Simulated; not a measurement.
Gap of an H-capped GaP nanowire along [111], 14 atoms a period besides the caps at several levels, all on one geometry.

Levels: PBE (plane waves to 420 eV, PAW); PBE with spin-orbit coupling; r2SCAN (plane waves to 500 eV, PAW). Unmarked values and the geometry are of the first. Mesh 1×1×4. No spin polarisation. Isolated but for its images some 11 Å away. An idealised model, cut from the bulk lattice. Symmetry and one short period hold its shape; lower forms weren't sought.

```
level    gap (eV)
-------  --------
PBE          3.68
PBE+SOC      3.68
r2SCAN          ?
```

Problem. Some entries are withheld; supply them.

Solution. 
- r2SCAN, gap (eV): 4.06
